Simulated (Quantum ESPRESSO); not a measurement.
**One base run on GeO2 (P3_121, 9 atoms in the cell) and variants with one to three settings moved**

```
GeO2
1.0
    5.05926     0.00000     0.00000
   -2.52963     4.38145     0.00000
    0.00000     0.00000     5.75709
Ge O
3 6
Direct
  0.55065   0.55065   0.00000
  0.44935   0.00000   0.33333
  0.00000   0.44935   0.66667
  0.30465   0.39560   0.75600
  0.60440   0.90905   0.08933
  0.09095   0.69535   0.42267
  0.39560   0.30465   0.24400
  0.90905   0.60440   0.91067
  0.69535   0.09095   0.57733
```

Base run A: revPBE, GBRV 1.5 ultrasoft (PBE) pseudopotentials run with Quantum ESPRESSO, self-consistent single point.

Its settings: ecutwfc = 50 Ry; ecutrho = 250 Ry; occupations = fixed; input_dft = revpbe; potentials = {Ge: ge_pbe_v1.4.uspp.F.UPF, O: o_pbe_v1.2.uspp.F.UPF}; K_POINTS = automatic 4 4 3 0 0 0; nbnd = 47; conv_thr = 1e-11 Ry.

The starting cell comes from a database of computed structures (which also holds hypothetical and non-ambient phases and stackings), without a prior relaxation at this level. Its lattice was rescaled by a random factor within 2.5 % of one.

ΔF is the free energy per atom less that of run A. A dash stands where there is no value to compare (another energy zero or no entropy term, no result, no spin, no clean gap, or a mesh too coarse for one). Absolute energies have different zeros for different potentials, functionals, Hubbard and dispersion terms and are not compared across them.

| run | change | ΔF (meV/atom) | pressure (GPa) | largest force (eV/Å) | gap on the mesh (eV) | k-points |
|---|---|---|---|---|---|---|
| A | base | 0.00 | 1.16 | 0.084 | 3.327 | 9 |
| B | ecutwfc: 50 Ry → 85 Ry; ecutrho: 250 Ry → default; pseudopotentials: {Ge: ge_pbe_v1.4.uspp.F.UPF, O: o_pbe_v1.2.uspp.F.UPF} → {Ge: Ge.upf, O: O.upf} [PseudoDojo fully relativistic norm-conserving (PBE), run without spin–orbit coupling] | – | 1.58 | 0.080 | 3.320 | 9 |
| C | K_POINTS: automatic 4 4 3 0 0 0 → automatic 6 6 5 1 1 1 | -0.02 | 1.16 | 0.084 | 3.550 | 54 |
| D | ecutrho: 250 Ry → 150 Ry | 0.14 | 1.20 | 0.084 | 3.327 | 9 |
| E | input_dft: revpbe → default; K_POINTS: automatic 4 4 3 0 0 0 → automatic 5 5 4 0 0 0 [PBE] | – | -0.84 | 0.098 | 3.195 | 17 |
| F | input_dft: revpbe → rvv10 [rVV10] | – | 0.11 | 0.218 | 2.974 | 9 |
| G | conv_thr: 1e-11 Ry → 0.0001 Ry | 0.00 | 1.67 | 0.086 | 3.324 | 9 |
| H | mixing_beta: default → 0.05 | 0.00 | 1.16 | 0.084 | 3.327 | 9 |
| I | ecutwfc: 50 Ry → 55 Ry; ecutrho: 250 Ry → 440 Ry; pseudopotentials: {Ge: ge_pbe_v1.4.uspp.F.UPF, O: o_pbe_v1.2.uspp.F.UPF} → {Ge: ge_pbe_v1.4.uspp.F.UPF, O: O.pbe-n-kjpaw_psl.0.1.UPF} | – | 1.42 | 0.088 | 3.289 | 9 |
| J | tqr: default → true | -0.17 | -0.89 | 0.084 | 3.328 | 9 |

Run F against A: The pressure goes from 1.16 to 0.11 GPa, the largest force goes from 0.084 to 0.218 eV/Å and the gap on the mesh goes from 3.327 to 2.974 eV.

Run C against A: The free energy stays essentially unchanged (within 1 meV/atom), the pressure stays at 1.16 GPa, the largest force stays at 0.084 eV/Å and the gap on the mesh goes from 3.327 to 3.550 eV. The shifted mesh of run C leaves out Γ, which run A's mesh holds, so the larger gap is an effect of sampling and not a better converged value.
